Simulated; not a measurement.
# A computed series for Ti: response to strain

Base system: Ti in the hcp (Mg type) structure (space group P6_3/mmc, No. 194; a = 2.939 Å, c = 4.654 Å; relaxed with 0.1 eV smearing). Axes: x lies along a and z along c of the hexagonal cell.

Strains are applied to the cell and any free atomic positions relax; under biaxial strain the out-of-plane vector relaxes too.

Levels (PAW, earlier PAW set): PBE (420 eV, no spin-orbit coupling); r2SCAN (500 eV, scalar-relativistic without spin-orbit coupling).

The base cell above is that of PBE; each level relaxes its own structures.

Notes on the quantities. pressure: mean of the normal stresses, compression positive.

```json
[
 {"case": "biaxial strain −4.16 %, plane normal [001], relaxed out of plane", "pressure, PBE": "5.8 GPa", "pressure, r2SCAN": "6.6 GPa"},
 {"case": "biaxial strain −3.64 %, plane normal [001], relaxed out of plane", "pressure, PBE": "5.1 GPa", "pressure, r2SCAN": "5.7 GPa"},
 {"case": "biaxial strain −2.07 %, plane normal [001], relaxed out of plane", "pressure, PBE": "2.8 GPa", "pressure, r2SCAN": "3.1 GPa"},
 {"case": "biaxial strain +3.48 %, plane normal [001], relaxed out of plane", "pressure, PBE": "-4.0 GPa", "pressure, r2SCAN": "-4.4 GPa"},
 {"case": "biaxial strain +3.79 %, plane normal [001], relaxed out of plane", "pressure, PBE": "-4.3 GPa", "pressure, r2SCAN": "-4.8 GPa"},
 {"case": "biaxial strain +4.66 %, plane normal [001], relaxed out of plane", "pressure, PBE": "-5.0 GPa", "pressure, r2SCAN": "-5.6 GPa"},
 {"case": "isotropic strain +4.84 %", "pressure, PBE": "-12.1 GPa", "pressure, r2SCAN": "-12.8 GPa"},
 {"case": "uniaxial strain ε_yy = +0.21 %", "pressure, PBE": "-0.2 GPa", "pressure, r2SCAN": "-0.2 GPa"},
 {"case": "uniaxial strain ε_zz = −1.63 %", "pressure, PBE": "1.9 GPa", "pressure, r2SCAN": "2.0 GPa"},
 {"case": "strain tensor (xx, yy, zz, yz, xz, xy) = (−0.95, −0.45, +0.19, +0.62, +0.64, +0.56) %", "pressure, PBE": "1.4 GPa", "pressure, r2SCAN": "1.5 GPa"},
 {"case": "tensor shear ε_xy = +0.89 %", "pressure, PBE": "0.0 GPa", "pressure, r2SCAN": "0.0 GPa"},
 {"case": "strain tensor (xx, yy, zz, yz, xz, xy) = (−0.63, +0.07, −0.13, −0.53, +0.38, +1.95) %", "pressure, PBE": "0.8 GPa", "pressure, r2SCAN": "0.9 GPa"}
]
```

The two levels differ by at most about 0.8 GPa. They put the cases in the same order.

No phonon test of stability was made. The final runs are not spin-polarised.
